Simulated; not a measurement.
Electronic density of states of amorphous carbon (C$_{128}$), density 2.58 g/cm³, on a 2×2×2 Γ-centred mesh with a Gaussian width of 0.1 eV; energies count from the Fermi level, whose place inside the gap is arbitrary. Cell and mesh are small, so fine structure isn't converged. All values below come from PBE, scalar-relativistic without spin-orbit coupling (plane waves to 420 eV, PAW). Sampling: a 2×2×2 Γ-centred mesh; Fermi-Dirac width 0.01 eV; collinear spin, started from moments on atoms (at the end a net moment of 0.0 μB, with unpaired spins of both signs, a broken-symmetry state; no other order was tried). In the spin-polarised cell the level spacing at the Fermi energy can part levels of unlike spin. So small a spacing is near the smearing width and the bands' dispersion over the mesh, so it is a value of this cell and mesh.

The cell was made by melting and quenching with the CHGNet potential and then relaxed with DFT. The hot cell started wider than the set density and was brought back towards it in steps. It is the lowest in DFT energy of 4 quenches. It is a model cell: composition and starting density were chosen by hand, and all elements were melted together. No dispersion term was used. A short ab initio anneal came between quench and relaxation. Its density started from a set value of 2.76 and ended at 2.58 g/cm³. The quench (nominally 1600 K/ps over its main leg) was far faster than any real one, so the model tends to hold more defects than a real film. One small periodic cell is one sample of the glass; other quenches scatter about these values. The volume was held where the preparation left it and the shape relaxed, at a PBE pressure of 6.9 GPa. Stress components on the final sampling reach 7.0 GPa. On a 2×2×2 Γ-centred mesh force components of up to 0.17 eV/Å stay, since the relaxation ran on one k-point at (1/4, 1/4, 1/4).

(E - EF (eV), states/(eV atom)): (-12.00, 0.16); (-11.90, 0.18); (-11.80, 0.19); (-11.70, 0.18); (-11.60, 0.18); (-11.50, 0.17); (-11.40, 0.15); (-11.30, 0.18); (-11.20, 0.17); (-11.10, 0.17); (-11.00, 0.17); (-10.90, 0.16); (-10.80, 0.17); (-10.70, 0.17); (-10.60, 0.18); (-10.50, 0.19); (-10.40, 0.18); (-10.30, 0.15); (-10.20, 0.18); (-10.10, 0.20); (-10.00, 0.22); (-9.90, 0.22); (-9.80, 0.21); (-9.70, 0.21); (-9.60, 0.22); (-9.50, 0.23); (-9.40, 0.24); (-9.30, 0.23); (-9.20, 0.22); (-9.10, 0.23); (-9.00, 0.24); (-8.90, 0.26); (-8.80, 0.24); (-8.70, 0.22); (-8.60, 0.22); (-8.50, 0.25); (-8.40, 0.27); (-8.30, 0.26); (-8.20, 0.26); (-8.10, 0.26); (-8.00, 0.26); (-7.90, 0.27); (-7.80, 0.28); (-7.70, 0.27); (-7.60, 0.29); (-7.50, 0.29); (-7.40, 0.31); (-7.30, 0.31); (-7.20, 0.27); (-7.10, 0.28); (-7.00, 0.31); (-6.90, 0.32); (-6.80, 0.32); (-6.70, 0.33); (-6.60, 0.33); (-6.50, 0.31); (-6.40, 0.32); (-6.30, 0.31); (-6.20, 0.31); (-6.10, 0.30); (-6.00, 0.30); (-5.90, 0.29); (-5.80, 0.32); (-5.70, 0.34); (-5.60, 0.33); (-5.50, 0.32); (-5.40, 0.33); (-5.30, 0.33); (-5.20, 0.33); (-5.10, 0.33); (-5.00, 0.33); (-4.90, 0.32); (-4.80, 0.33); (-4.70, 0.35); (-4.60, 0.32); (-4.50, 0.31); (-4.40, 0.29); (-4.30, 0.29); (-4.20, 0.29); (-4.10, 0.28); (-4.00, 0.30); (-3.90, 0.28); (-3.80, 0.25); (-3.70, 0.25); (-3.60, 0.26); (-3.50, 0.27); (-3.40, 0.27); (-3.30, 0.26); (-3.20, 0.25); (-3.10, 0.23); (-3.00, 0.22); (-2.90, 0.20); (-2.80, 0.20); (-2.70, 0.22); (-2.60, 0.19); (-2.50, 0.19); (-2.40, 0.18); (-2.30, 0.18); (-2.20, 0.19); (-2.10, 0.17); (-2.00, 0.15); (-1.90, 0.18); (-1.80, 0.21); (-1.70, 0.21); (-1.60, 0.19); (-1.50, 0.20); (-1.40, 0.19); (-1.30, 0.19); (-1.20, 0.17); (-1.10, 0.14); (-1.00, 0.16); (-0.90, 0.17); (-0.80, 0.16); (-0.70, 0.15); (-0.60, 0.13); (-0.50, 0.12); (-0.40, 0.11); (-0.30, 0.07); (-0.20, 0.07); (-0.10, 0.07); (0.00, 0.06); (0.10, 0.08); (0.20, 0.11); (0.30, 0.12); (0.40, 0.10); (0.50, 0.07); (0.60, 0.05); (0.70, 0.07); (0.80, 0.10); (0.90, 0.13); (1.00, 0.13); (1.10, 0.13); (1.20, 0.15); (1.30, 0.16); (1.40, 0.15); (1.50, 0.16); (1.60, 0.17); (1.70, 0.16); (1.80, 0.14); (1.90, 0.12); (2.00, 0.13); (2.10, 0.12); (2.20, 0.11); (2.30, 0.11); (2.40, 0.13); (2.50, 0.16); (2.60, 0.15); (2.70, 0.16); (2.80, 0.19); (2.90, 0.18); (3.00, 0.16); (3.10, 0.15); (3.20, 0.12); (3.30, 0.12); (3.40, 0.14); (3.50, 0.15); (3.60, 0.14); (3.70, 0.13); (3.80, 0.14); (3.90, 0.14); (4.00, 0.13); (4.10, 0.13); (4.20, 0.14); (4.30, 0.12); (4.40, 0.09); (4.50, 0.09); (4.60, 0.14)

The level spacing at the Fermi energy on this mesh is 0.06 eV; the broadening fills part of it in the curve.
